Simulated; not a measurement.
## O on the 1x1 (100) surface of Ti3AlC (cut with top plane Al + Ti), one in a 1x1 cell, started at the site 'top Ti'

Host crystal: Ti3AlC, a metal or without a clear band gap (PBE).

Level of theory: PBE (plane waves to 420 eV, PAW).

Slab: 13 atoms, 8.3 Å thick at the start under the adsorbate (thin: gaps and levels are the slab's own); k 8x8x1, smearing 0.1 eV, dipole-corrected; 5 atoms held, the rest relaxed; held to the start's symmetry, so lower structures may exist; spin-polarised, no spin-orbit, no U, no dispersion correction. The starting moment vanished. At the end it is bonded to Ti. In PBE this state lies 1.19 eV over the lowest of the starts that converged ('hollow Al-Al-Ti-Ti over Ti at depth 2.1 Å').

```json
{
  "adsorption energy against ½ O2(g)": "-2.97 eV",
  "work_function_of_the_top_face": "7.32 eV",
  "change_of_the_work_function": "3.64 eV",
  "change_of_the_step_from_the_bottom_to_the_top_vacuum_level_against_the_clean_slab": "3.64 eV",
  "energy_released_by_relaxation": "3.11 eV",
  "height of the binding atom over the mean of the host atoms within 0.3 Å of the top one": "1.635 Å",
  "magnetic_moment_of_the_cell": "0.00 μB",
  "nearest_host_atoms_of_the_binding_atom": "Ti at 1.64 Å, Al at 3.59 Å, C at 3.96 Å",
  "largest_move_of_a_host_atom": "0.29 Å",
  "caution": "the clean host was not checked against rearrangement in a larger or rattled cell",
  "cost": "around 12 core-minutes (rough)"
}
```

A negative adsorption energy means that the adsorbate is more stable on the surface than in its reference.
